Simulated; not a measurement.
A geometry from early in the relaxation of a constructed model of the (111)B surface of zinc-blende ZnS, S-terminated, 2x2 Zn adatom at T1 (bottom of the slab: 2 H on 4 bottom sites).

Host crystal: zinc-blende ZnS, with a band gap (PBE, scalar-relativistic without spin-orbit coupling).

```
CELL_PARAMETERS angstrom
      7.69839     0.00000     0.00000
     -3.84919     6.66700     0.00000
      0.00000     0.00000    30.50000
ATOMIC_POSITIONS crystal
  Zn 0.33333 0.16667 0.31977
  Zn 0.83333 0.16667 0.31977
  Zn 0.33333 0.66667 0.31977
  Zn 0.83333 0.66667 0.31977
  S  0.16667 0.33333 0.34553
  S  0.66667 0.33333 0.34553
  S  0.16667 0.83333 0.34553
  S  0.66667 0.83333 0.34553
  Zn 0.16667 0.33333 0.42281
  Zn 0.66667 0.33333 0.42281
  Zn 0.16667 0.83333 0.42281
  Zn 0.66667 0.83333 0.42281
  S  0.00000 0.00000 0.44857
  S  0.50000 0.00000 0.44857
  S  0.00000 0.50000 0.44857
  S  0.50000 0.50000 0.44857
  Zn 0.00000 0.00000 0.52585
  Zn 0.50000 0.00000 0.52585
  Zn 0.00000 0.50000 0.52585
  Zn 0.50000 0.50000 0.52585
  S  0.33333 0.16667 0.55162
  S  0.83333 0.16667 0.55162
  S  0.33333 0.66667 0.55162
  S  0.83333 0.66667 0.55162
  Zn 0.33333 0.16667 0.62890
  Zn 0.83333 0.16667 0.62890
  Zn 0.33333 0.66667 0.62890
  Zn 0.83333 0.66667 0.62890
  S  0.16667 0.33333 0.65466
  S  0.66667 0.33333 0.65466
  S  0.16667 0.83333 0.65466
  S  0.66667 0.83333 0.65466
  H  0.33333 0.16667 0.26763
  H  0.83333 0.66667 0.26763
  Zn 0.16667 0.33333 0.73237
```

Slab: 35 atoms, 14.2 Å thick at the start with caps and adatoms; k 3x3x1, smearing 0.025 eV, dipole-corrected; one frame; start symmetry kept, larger cells not searched; no spin (no spin-polarised run to compare, though such a face may carry moments), no spin-orbit, no U.

Q: Which of the free atoms feel forces over three tenths of the largest in PBE run with an electronic-structure code, and what are they? Held atoms (counted from 1): 9, 10, 11, 12, 13, 14, 15, 16.

A: 

```json
[
 {"atom": "Zn2", "Fx (eV/Å)": "-0.20", "Fy": "0.12", "Fz": "1.37"},
 {"atom": "Zn3", "Fx (eV/Å)": "-0.20", "Fy": "0.11", "Fz": "1.37"},
 {"atom": "Zn1", "Fx (eV/Å)": "0.19", "Fy": "-0.11", "Fz": "-1.06"},
 {"atom": "Zn4", "Fx (eV/Å)": "0.19", "Fy": "-0.11", "Fz": "-1.05"},
 {"atom": "Zn25", "Fx (eV/Å)": "0.62", "Fy": "-0.36", "Fz": "0.27"},
 {"atom": "Zn26", "Fx (eV/Å)": "-0.62", "Fy": "-0.36", "Fz": "0.26"},
 {"atom": "Zn27", "Fx (eV/Å)": "0.00", "Fy": "0.72", "Fz": "0.26"},
 {"atom": "S5", "Fx (eV/Å)": "-0.28", "Fy": "0.16", "Fz": "-0.67"},
 {"atom": "S8", "Fx (eV/Å)": "-0.28", "Fy": "0.16", "Fz": "-0.66"},
 {"atom": "Zn35", "Fx (eV/Å)": "0.00", "Fy": "0.00", "Fz": "-0.48"}
]
```
